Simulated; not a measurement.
# GaN: response to strain

Start from GaN in the wurtzite structure (space group P6_3mc, No. 186; a = 3.219 Å, c = 5.244 Å). Axes: x lies along a and z along c of the hexagonal cell.

Strains are applied to the cell and any free atomic positions relax; under biaxial strain the out-of-plane vector relaxes too.

The values are results of PBE (PAW; 420 eV plane waves; without spin-orbit coupling), earlier PAW set, not measurements.

Notes on the quantities. energy relative to the base: free energy F.

```json
[
 {"variant": "base", "volume per atom": "11.76 Å³", "energy relative to the base": "0 meV/atom", "electron mass": "0.14 mₑ along c, 0.16 mₑ across (at Γ)", "band gap": "1.71 eV", "space group": "P6_3mc (No. 186)"},
 {"variant": "biaxial strain −2.25 %, plane normal [001], relaxed out of plane", "volume per atom": "11.35 Å³", "energy relative to the base": "–", "electron mass": "0.15 mₑ out of plane, 0.18 mₑ in plane (at Γ)", "band gap": "1.79 eV", "space group": "P6_3mc (No. 186)"},
 {"variant": "isotropic strain +2.28 %", "volume per atom": "12.58 Å³", "energy relative to the base": "?", "electron mass": "?", "band gap": "?", "space group": "P6_3mc (No. 186)"},
 {"variant": "uniaxial strain ε_xx = −4.99 %", "volume per atom": "11.17 Å³", "energy relative to the base": "+32 meV/atom", "electron mass": "0.16 mₑ along z, 0.18 mₑ across (at Γ)", "band gap": "1.74 eV", "space group": "Cmc2_1 (No. 36)"},
 {"variant": "uniaxial strain ε_yy = +0.16 %", "volume per atom": "11.78 Å³", "energy relative to the base": "0.0 meV/atom", "electron mass": "0.14 mₑ along z, 0.16 mₑ across (at Γ)", "band gap": "1.70 eV", "space group": "Cmc2_1 (No. 36)"},
 {"variant": "tensor shear ε_yz = −2.06 %", "volume per atom": "11.76 Å³", "energy relative to the base": "+5.6 meV/atom", "electron mass": "0.14 mₑ along z, 0.16 mₑ across (at Γ)", "band gap": "1.60 eV", "space group": "Cm (No. 8)"}
]
```

What belongs in the blanks?


- isotropic strain +2.28 %, energy relative to the base: +27 meV/atom
- isotropic strain +2.28 %, electron mass: 0.11 mₑ along c, 0.12 mₑ across (at Γ)
- isotropic strain +2.28 %, band gap: 1.26 eV

Masses are band curvatures over ±0.01 Å⁻¹ around the edge. Stability against distortions was not tested.
